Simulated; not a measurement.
We look at the formation energy of the neutral V_Se in Sb2Se3 (Pnma). Reaction: 12 Sb2Se3 (Pnma) → cell A + Se (P3₁21).

Cell A: a supercell of 60 sites of Sb2Se3 (Pnma) with one empty Se site amid 2 Sb; spin state with PBE: run without spin, k-point mesh 2×2×2.
```yaml
crystal:
  lattice:
    - [11.66807, 0.00000, 0.00000]
    - [0.00000, 11.96922, 0.00000]
    - [0.00000, 0.00000, 11.35970]
  atoms:
    - { symbol: Sb, position: [0.14953, 0.24988, 0.04650] }
    - { symbol: Sb, position: [0.85564, 0.08351, 0.97299] }
    - { symbol: Sb, position: [0.34851, 0.08352, 0.53388] }
    - { symbol: Sb, position: [0.65038, 0.25085, 0.45777] }
    - { symbol: Sb, position: [0.02282, 0.08350, 0.33569] }
    - { symbol: Sb, position: [0.97837, 0.25098, 0.67099] }
    - { symbol: Sb, position: [0.47604, 0.25016, 0.82515] }
    - { symbol: Sb, position: [0.52324, 0.08350, 0.16730] }
    - { symbol: Se, position: [0.94315, 0.25240, 0.14025] }
    - { symbol: Se, position: [0.06167, 0.08352, 0.87458] }
    - { symbol: Se, position: [0.55625, 0.08350, 0.62978] }
    - { symbol: Se, position: [0.44408, 0.24998, 0.36175] }
    - { symbol: Se, position: [0.21772, 0.08351, 0.20083] }
    - { symbol: Se, position: [0.78685, 0.24799, 0.80772] }
    - { symbol: Se, position: [0.28351, 0.24974, 0.69142] }
    - { symbol: Se, position: [0.71730, 0.08352, 0.30167] }
    - { symbol: Se, position: [0.63010, 0.25003, 0.04924] }
    - { symbol: Se, position: [0.36797, 0.08352, 0.94477] }
    - { symbol: Se, position: [0.86920, 0.08350, 0.55483] }
    - { symbol: Se, position: [0.12907, 0.25539, 0.44725] }
    - { symbol: Sb, position: [0.15362, 0.58353, 0.04525] }
    - { symbol: Sb, position: [0.85130, 0.41336, 0.96324] }
    - { symbol: Sb, position: [0.34898, 0.41438, 0.53279] }
    - { symbol: Sb, position: [0.65057, 0.58351, 0.45750] }
    - { symbol: Sb, position: [0.02872, 0.43898, 0.33678] }
    - { symbol: Sb, position: [0.97657, 0.58349, 0.68211] }
    - { symbol: Sb, position: [0.46489, 0.58352, 0.82517] }
    - { symbol: Sb, position: [0.52337, 0.41726, 0.16705] }
    - { symbol: Se, position: [0.94456, 0.58350, 0.13689] }
    - { symbol: Se, position: [0.05776, 0.41740, 0.86870] }
    - { symbol: Se, position: [0.55387, 0.41756, 0.63046] }
    - { symbol: Se, position: [0.44505, 0.58351, 0.36137] }
    - { symbol: Se, position: [0.22030, 0.42159, 0.20406] }
    - { symbol: Se, position: [0.78594, 0.58352, 0.80634] }
    - { symbol: Se, position: [0.27311, 0.58352, 0.68449] }
    - { symbol: Se, position: [0.71713, 0.41789, 0.29994] }
    - { symbol: Se, position: [0.62828, 0.58351, 0.04281] }
    - { symbol: Se, position: [0.36460, 0.41485, 0.94438] }
    - { symbol: Se, position: [0.87179, 0.41816, 0.55460] }
    - { symbol: Sb, position: [0.14953, 0.91712, 0.04647] }
    - { symbol: Sb, position: [0.85132, 0.75369, 0.96329] }
    - { symbol: Sb, position: [0.34897, 0.75264, 0.53283] }
    - { symbol: Sb, position: [0.65038, 0.91618, 0.45773] }
    - { symbol: Sb, position: [0.02869, 0.72801, 0.33684] }
    - { symbol: Sb, position: [0.97836, 0.91604, 0.67095] }
    - { symbol: Sb, position: [0.47604, 0.91688, 0.82512] }
    - { symbol: Sb, position: [0.52336, 0.74976, 0.16707] }
    - { symbol: Se, position: [0.94314, 0.91463, 0.14022] }
    - { symbol: Se, position: [0.05777, 0.74962, 0.86875] }
    - { symbol: Se, position: [0.55387, 0.74947, 0.63048] }
    - { symbol: Se, position: [0.44408, 0.91703, 0.36171] }
    - { symbol: Se, position: [0.22027, 0.74544, 0.20405] }
    - { symbol: Se, position: [0.78687, 0.91904, 0.80775] }
    - { symbol: Se, position: [0.28350, 0.91729, 0.69143] }
    - { symbol: Se, position: [0.71714, 0.74912, 0.29992] }
    - { symbol: Se, position: [0.63009, 0.91699, 0.04923] }
    - { symbol: Se, position: [0.36461, 0.75217, 0.94438] }
    - { symbol: Se, position: [0.87177, 0.74887, 0.55460] }
    - { symbol: Se, position: [0.12908, 0.91160, 0.44724] }
```

Reference: Se (P3₁21), 3 atoms in the cell, k-point mesh 12×12×8 on the run's own vectors. Conventional cell: a = 4.066 Å, b = 4.066 Å, c = 5.131 Å, α = 90.00°, β = 90.00°, γ = 120.00°.

Reference: Sb2Se3 (Pnma), 60 atoms in the cell, the relaxed perfect crystal repeated, atoms not moved again, k-point mesh 2×2×2 on the run's own vectors.

Computed with an electronic-structure code (plane waves, PAW), the program's default PAW set, cutoff 420 eV, 500 eV for r2SCAN. The structures are at rest with PBE+D3(BJ), within the held lattices; other levels are single points on them. Neutral cells; Fermi-Dirac smearing of at most 0.05 eV in the solids, energies taken to zero width. The lattices are those relaxed with PBE+D3(BJ), so at other levels the solids can be strained, which adds to the spread. Larger cells are relaxed from a start prepared with the learned potential CHGNet, on a coarser mesh till forces fall under 0.03 eV/Å, which some starts already meet. A dispersion term (D3(BJ), or D4 for r2SCAN) was computed beside these levels and is taken off wherever the name lacks it. The PAW files were made for PBE and serve at the other functionals too. Space groups of crystals are read within 0.01 Å. Nuclei at rest; no vibrational terms. No structure search was made; lower ones may exist. Spin-orbit coupling is left out. Values are for these cell sizes. Mesh and cell size may move defect energies by 0.1 eV or more. The value holds for the reservoirs listed; other chemical potentials shift it. Cell A has symmetry Pm within 0.02 Å and got no random move, so less symmetric positions, which may lie lower, weren't tried.

### Question
What value does PBE give?

### Answer
1.30 eV, for 12 Sb2Se3 (Pnma) → cell A + Se (P3₁21).

### Question
How does the value move with the functional?

### Answer
```json
[
 {"Method": "r2SCAN", "value (eV)": "1.57", "less PBE": "0.27"},
 {"Method": "r2SCAN+D4", "value (eV)": "1.70", "less PBE": "0.40"}
]
```

The levels shown span 0.40 eV, from PBE (1.30) to r2SCAN+D4 (1.70).

The program is a first-principles code.
